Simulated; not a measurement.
Start of a relaxation of (ZnSe)6/(CdS)6 zinc blende (001) superlattice on ZnSe (CdS held in this type, which need not be the stable form):

```xyz
24
Lattice="4.0540 0.0000 0.0000 0.0000 4.0540 0.0000 0.0000 0.0000 35.4116" Properties=species:S:1:pos:R:3 pbc="T T T"
Zn     0.0000     0.0000     0.0000
Se     2.0270     0.0000     1.4330
Zn     2.0270     2.0270     2.8661
Se     0.0000     2.0270     4.2991
Zn     0.0000     0.0000     5.7322
Se     2.0270     0.0000     7.1652
Zn     2.0270     2.0270     8.5982
Se     0.0000     2.0270    10.0313
Zn     0.0000     0.0000    11.4643
Se     2.0270     0.0000    12.8974
Zn     2.0270     2.0270    14.3304
Se     0.0000     2.0270    15.7635
Cd     0.0000     0.0000    17.2389
S      2.0270     0.0000    18.7569
Cd     2.0270     2.0270    20.2748
S      0.0000     2.0270    21.7927
Cd     0.0000     0.0000    23.3106
S      2.0270     0.0000    24.8285
Cd     2.0270     2.0270    26.3465
S      0.0000     2.0270    27.8644
Cd     0.0000     0.0000    29.3823
S      2.0270     0.0000    30.9002
Cd     2.0270     2.0270    32.4182
S      0.0000     2.0270    33.9361
```

All values below come from PBE (plane waves to 420 eV, PAW). Scalar-relativistic, without spin–orbit coupling. Its k-point mesh 6×6×1, Fermi–Dirac width 0.01 eV.

Held fixed: cell quantities a, b, angles; free forces relaxed under 0.02 eV/Å.

Question: What does it relax into, and how much energy is released?

Answer: The energy falls by 0.258 eV, and the end has space group Pmm2, which the start had and the run cannot lower.

```xyz
24
Lattice="4.0540 0.0000 0.0000 0.0000 4.0540 0.0000 0.0000 0.0000 35.7556" Properties=species:S:1:pos:R:3 pbc="T T T"
Zn     0.0000     0.0000    -0.0219
Se     2.0270     0.0000     1.4085
Zn     2.0270     2.0270     2.8377
Se     0.0000     2.0270     4.2707
Zn     0.0000     0.0000     5.7030
Se     2.0270     0.0000     7.1355
Zn     2.0270     2.0270     8.5680
Se     0.0000     2.0270    10.0004
Zn     0.0000     0.0000    11.4332
Se     2.0270     0.0000    12.8657
Zn     2.0270     2.0270    14.3002
Se     0.0000     2.0270    15.7213
Cd     0.0000     0.0000    17.4269
S      2.0270     0.0000    18.9765
Cd     2.0270     2.0270    20.5259
S      0.0000     2.0270    22.0733
Cd     0.0000     0.0000    23.6209
S      2.0270     0.0000    25.1685
Cd     2.0270     2.0270    26.7159
S      0.0000     2.0270    28.2637
Cd     0.0000     0.0000    29.8110
S      2.0270     0.0000    31.3588
Cd     2.0270     2.0270    32.9058
S      0.0000     2.0270    34.4630
```
